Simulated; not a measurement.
## Pressure series in NiSi

Start from NiSi (space group P2_13, No. 198; non-magnetic; a cell from a computed database, its experimental status unchecked).

```
NiSi
1.0
    4.46807     0.00000     0.00000
    0.00000     4.46807     0.00000
    0.00000     0.00000     4.46807
Si Ni
4 4
Direct
  0.65354   0.15354   0.34646
  0.84646   0.84646   0.84646
  0.15354   0.34646   0.65354
  0.34646   0.65354   0.15354
  0.35096   0.85096   0.64904
  0.14904   0.14904   0.14904
  0.85096   0.64904   0.35096
  0.64904   0.35096   0.85096
```

Cell and atoms are relaxed at each pressure.

The values are results of DFT with PBEsol, PAW potentials and a 420 eV plane-wave cutoff, no spin-orbit coupling, not measurements.

Two rows of this table had their results exchanged by mistake.

```json
[
 {"pressure": "pressure −2 GPa", "volume per atom (Å³)": "11.26", "shortest distance (Å)": "2.349", "band gap": "zero"},
 {"pressure": "pressure −1 GPa", "volume per atom (Å³)": "11.21", "shortest distance (Å)": "2.345", "band gap": "zero"},
 {"pressure": "pressure 0.3 GPa", "volume per atom (Å³)": "10.99", "shortest distance (Å)": "2.331", "band gap": "zero"},
 {"pressure": "pressure 0.7 GPa", "volume per atom (Å³)": "11.11", "shortest distance (Å)": "2.339", "band gap": "zero"},
 {"pressure": "pressure 1.5 GPa", "volume per atom (Å³)": "11.07", "shortest distance (Å)": "2.336", "band gap": "zero"},
 {"pressure": "pressure 3 GPa", "volume per atom (Å³)": "11.13", "shortest distance (Å)": "2.340", "band gap": "zero"},
 {"pressure": "pressure 5 GPa", "volume per atom (Å³)": "10.89", "shortest distance (Å)": "2.324", "band gap": "zero"},
 {"pressure": "pressure 7.5 GPa", "volume per atom (Å³)": "10.77", "shortest distance (Å)": "2.317", "band gap": "zero"},
 {"pressure": "pressure 10 GPa", "volume per atom (Å³)": "10.66", "shortest distance (Å)": "2.309", "band gap": "zero"}
]
```

Which two?

The rows for pressure 0.3 GPa and pressure 3 GPa: the volume has to fall steadily with pressure, so 11.13 Å³ belongs to pressure 0.3 GPa and 10.99 Å³ to pressure 3 GPa.

Load acts through the strain it causes; cell and atoms are relaxed under it. No phonon test of stability was made. No other phases were tried under pressure. Seeded moments were not kept for the base. The final runs are not spin-polarised.
